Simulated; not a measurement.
Structure of amorphous Si24O18C12N12H6 (periodic cell): The frame is taken from the quench, at a set temperature of 300 K (mean kinetic temperature of the stretch 400 K), run with the CHGNet potential and a short-range wall. O and N atoms were pushed apart under 1.9 Å during the dynamics, to hinder bonds among them. The volume is set by the preparation, not predicted. It is a model cell: composition and starting density were chosen by hand, and all elements were melted together. Levels lie close to the Fermi energy in this frame, and no moments were tried. The stretch lasted under a few ps.

```
C2HN2O3Si4
1.0
    9.81276     0.00000     0.00000
    0.00000     9.81276     0.00000
    0.00000     0.00000     9.81276
Si O C N H
24 18 12 12 6
Direct
  0.71039   0.80051   0.33048
  0.01476   0.34251   0.02366
  0.31410   0.78391   0.60624
  0.21104   0.00032   0.17433
  0.93139   0.02296   0.30498
  0.29436   0.20320   0.23250
  0.04775   0.73284   0.77142
  0.39137   0.77959   0.30091
  0.16172   0.61439   0.40806
  0.86310   0.18536   0.96234
  0.90860   0.28872   0.71247
  0.63888   0.65648   0.13513
  0.32305   0.36319   0.51990
  0.09877   0.19221   0.48685
  0.62235   0.35457   0.21264
  0.25095   0.50842   0.77542
  0.90840   0.33116   0.28580
  0.58770   0.23791   0.57949
  0.67905   0.06313   0.83166
  0.72624   0.45603   0.80002
  0.41635   0.05174   0.42942
  0.61949   0.73920   0.89935
  0.35976   0.49111   0.24223
  0.94751   0.60962   0.16808
  0.56752   0.13609   0.43880
  0.34410   0.37499   0.99607
  0.89877   0.17176   0.23190
  0.59976   0.13708   0.70697
  0.33286   0.00487   0.90307
  0.78558   0.94919   0.31148
  0.09302   0.57954   0.80181
  0.02215   0.63902   0.51849
  0.16481   0.81704   0.68044
  0.00250   0.32571   0.42715
  0.66301   0.90198   0.86322
  0.74868   0.35830   0.33102
  0.33807   0.65137   0.18935
  0.46737   0.69015   0.84871
  0.53335   0.48975   0.27097
  0.05804   0.95756   0.22449
  0.84688   0.11059   0.78498
  0.68599   0.15483   0.97182
  0.27000   0.95807   0.99563
  0.27931   0.18850   0.41713
  0.85622   0.71285   0.72572
  0.45153   0.91245   0.56376
  0.30846   0.35380   0.11741
  0.69478   0.80257   0.52078
  0.75726   0.64132   0.80085
  0.10562   0.26824   0.67114
  0.57496   0.85093   0.55884
  0.93355   0.75105   0.49739
  0.82761   0.75638   0.58610
  0.39048   0.64115   0.72098
  0.29479   0.72590   0.44623
  0.35180   0.94880   0.27841
  0.20255   0.37763   0.64970
  0.87402   0.37020   0.87004
  0.99772   0.05549   0.46519
  0.08682   0.65925   0.25970
  0.75858   0.35078   0.62828
  0.79642   0.68022   0.23048
  0.55970   0.77198   0.23845
  0.27511   0.46946   0.39490
  0.47719   0.36277   0.58364
  0.95805   0.43118   0.15964
  0.46754   0.58662   0.65928
  0.76043   0.43959   0.57092
  0.16636   0.66107   0.19621
  0.95292   0.81110   0.40139
  0.96818   0.01301   0.55432
  0.14503   0.19684   0.74448
```

All values below come from PBE, scalar-relativistic without spin-orbit coupling (plane waves to 420 eV, PAW). Sampling: the zone centre alone; Fermi-Dirac width 0.02 eV; no spin polarisation. One k-point is coarse where levels lie close to the Fermi energy, as here: forces can move by some tenths of an eV/Å on a denser mesh.

What static pressure (without the ions' kinetic part) does the frame have on this sampling and cutoff?

0.41 GPa

What forces act on the atoms?


```csv
atom,Fx,Fy,Fz
Si1,-0.08,-0.28,-0.13
Si2,2.69,0.71,-2.38
Si3,0.84,-0.17,1.36
Si4,1.17,0.23,0.66
Si5,-0.69,1.80,0.93
Si6,-0.53,1.77,-2.18
Si7,-1.44,1.55,0.59
Si8,0.60,-1.32,-0.86
Si9,-0.06,-0.19,1.01
Si10,-2.97,-0.33,-0.86
Si11,0.51,-0.36,0.85
Si12,0.96,-0.78,-1.22
Si13,0.40,-2.21,-0.50
Si14,0.36,1.48,0.43
Si15,0.44,-0.49,-0.35
Si16,-1.40,-0.96,0.27
Si17,-1.15,-1.77,2.66
Si18,0.00,1.74,-0.94
Si19,0.15,0.03,-0.36
Si20,-0.68,0.76,1.67
Si21,-0.41,-0.02,0.08
Si22,1.29,-1.47,-1.51
Si23,0.94,0.08,-0.04
Si24,-0.63,1.18,-1.38
O25,-0.17,0.17,0.46
O26,0.13,-0.31,-1.36
O27,0.67,-0.65,0.14
O28,-0.12,-1.41,1.27
O29,-0.65,-0.76,1.24
O30,0.22,-0.12,-0.69
O31,2.20,-1.69,0.26
O32,1.41,0.30,-0.92
O33,0.21,0.44,-0.14
O34,0.32,0.03,-1.02
O35,-0.51,1.05,-0.19
O36,0.18,0.71,-0.03
O37,0.37,0.66,0.42
O38,-1.70,-0.06,-0.71
O39,-1.41,0.37,0.24
O40,0.67,-1.06,-1.51
O41,1.18,0.78,-0.20
O42,1.21,-0.47,-0.09
C43,-0.18,0.23,-1.22
C44,-0.33,0.66,2.20
C45,-0.16,-0.58,-1.35
C46,0.09,-0.61,-0.23
C47,0.18,0.80,1.53
C48,0.34,-0.62,0.57
C49,-0.89,1.11,1.06
C50,-0.76,-0.59,-1.50
C51,-0.60,1.03,-0.08
C52,1.91,-1.51,-1.17
C53,-0.88,1.54,0.73
C54,1.05,0.43,0.83
N55,-0.38,0.39,-1.15
N56,-0.31,-0.24,0.64
N57,0.37,1.44,1.11
N58,0.34,-1.71,-0.11
N59,-0.47,-0.42,-0.03
N60,-0.97,-0.13,0.67
N61,-0.36,-0.41,0.18
N62,-0.76,-0.73,-0.50
N63,-0.44,1.18,2.64
N64,-1.65,1.90,-0.70
N65,0.80,-0.01,0.14
N66,-0.76,0.84,0.54
H67,-0.16,-0.06,0.12
H68,0.39,-0.81,-0.65
H69,0.66,0.31,-1.20
H70,-0.20,-1.16,1.08
H71,-0.33,-0.56,0.02
H72,-0.06,-0.61,0.85
```
(forces in eV/Å)
